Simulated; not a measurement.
## Response to strain in AlAs

Start from AlAs in the zinc blende structure (space group F-43m, No. 216; a = 5.678 Å). Axes: x, y, z lie along the cube axes.

Strains are applied to the cell and any free atomic positions relax; under biaxial strain the out-of-plane vector relaxes too.

All numbers come from r2SCAN (plane waves to 500 eV, PAW, no SOC).

Notes on the quantities. pressure: mean of the normal stresses, compression positive.

```csv
case,band gap,pressure,shortest interatomic distance
base,1.82 eV,0.00 GPa,2.459 Å
"biaxial strain −3.06 %, plane normal [001], relaxed out of plane",1.55 eV,2.70 GPa,2.433 Å
"biaxial strain +0.74 %, plane normal [001], relaxed out of plane",1.73 eV,-0.58 GPa,2.465 Å
"biaxial strain +2.42 %, plane normal [110], relaxed out of plane",1.65 eV,-2.49 GPa,2.474 Å
tensor shear ε_yz = −0.86 %,1.72 eV,0.00 GPa,2.453 Å
tensor shear ε_xy = −2.71 %,1.41 eV,0.05 GPa,2.440 Å
```

A biaxial case was relaxed in a doubled cell and then solved in the primitive one. Gaps are read on the SCF mesh and a high-symmetry path. Stability against distortions was not tested.

The program is an electronic-structure code.
